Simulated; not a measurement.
**Rb2GeF6, pressure series**

Take Rb2GeF6 (space group P-3m1, No. 164) as the base.

Space group P-3m1 (No. 164); a = b = 5.8292 Å, c = 4.7741 Å, α = β = 90.00°, γ = 120.00°

```
atom  site  symmetry       x       y       z
----  ----  --------  ------  ------  ------
Rb      2d       3m.  0.6667  0.3333  0.3012
Ge      1a      -3m.  0.0000  0.0000  0.0000
F       6i       .m.  0.1481  0.2962  0.2131
```

Cell and atoms are relaxed at each pressure.

Level of theory: r2SCAN (PAW; 500 eV plane waves; scalar-relativistic without spin-orbit coupling).

```tsv
pressure (GPa)	volume per atom (Å³/atom)
0	15.610
0.3	15.456
0.7	15.267
1.5	14.936
3	14.434
5	?
7.5	13.379
10	12.957
```

Q: Fit the third-order Birch–Murnaghan form P(V) = (3B₀/2)[(V₀/V)^(7/3) − (V₀/V)^(5/3)]·[1 + (3/4)(B₀′ − 4)((V₀/V)^(2/3) − 1)] (squares taken in P) to the rows shown and predict the withheld row.

A: Least squares on the printed values gives V₀ = 15.606 Å³/atom, B₀ = 29.9 GPa, B₀′ = 6.4; this predicts 13.900 Å³/atom, and the run gives 13.902 Å³/atom, 0.002 higher.

Load acts through the strain it causes; cell and atoms are relaxed under it. Whether these cells are dynamically stable was not tested. Competing high-pressure phases were not computed.
